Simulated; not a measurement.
Take MgSe in the rock salt structure (space group Fm-3m, No. 225; a = 5.391 Å) as the base. Axes: x, y, z lie along the cube axes.

The values are results of LDA (PAW, no spin-orbit coupling), not measurements.

Perturbation: a pure shear with ε_xy = ε_yx = 0.0171; the atoms relax in the strained cell.

Task: Predict the stress tensor and what it implies for the stiffness.

Result: Stress of the strained cell less that of the base (GPa, compression positive):
```
   0.05   -1.57    0.00
  -1.57    0.05    0.00
   0.00    0.00   -0.04
```

Then −Δσ/γ with γ = 2ε = 0.0342 gives secant stiffness values (nonlinear terms included at this strain): C66 ≈ 46 GPa.

Whether these cells are dynamically stable was not tested.
